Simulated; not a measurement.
Consider an 18-atom supercell of MoSi$_{2}$ (space group I4/mmm, No. 139) at its relaxed geometry.

```
MoSi2
1.0
   -1.59521     4.78563     3.91055
    4.78563    -1.59521     3.91055
    4.78563     1.59521    -3.91055
Mo Si
6 12
Cartesian
  0.00000   0.00000   0.00000
  3.19042   0.00000   0.00000
  6.38085   0.00000   0.00000
  1.59521   1.59521   3.91055
  3.19042   3.19042   0.00000
  4.78563   1.59521   3.91055
  4.78563   1.59521  -1.28983
  3.19042   0.00000   2.62071
  6.38085   0.00000   2.62071
  6.38085   3.19042   2.62071
  3.19042   3.19042   2.62071
  0.00000   3.19042   2.62071
  4.78563   1.59521   1.28983
  7.97606   1.59521   1.28983
  1.59521   1.59521   1.28983
  1.59521   4.78563   1.28983
  3.19042   3.19042   5.20038
  4.78563   4.78563   1.28983
```

Computed with PBEsol (PAW; 420 eV plane waves; without spin-orbit coupling), earlier PAW set.

It is then changed as follows: a neutral Si interstitial (started 1.68 Å from the nearest host atom), atoms relaxed at fixed cell, starting from a slightly rattled geometry.

What happens to the final site of the added atom and largest displacement of a host atom from its site in the perfect cell?

The final site of the added atom comes out as 4 Si at 2.15–2.17 Å and 4 Mo at 2.50–2.53 Å; the largest displacement of a host atom from its site in the perfect cell amounts to 0.48 Å.

The cell is small, so the values are those of an ordered compound at a high defect concentration; dilute-limit values will differ. The final runs are not spin-polarised. The defect cell is not spin-polarised.
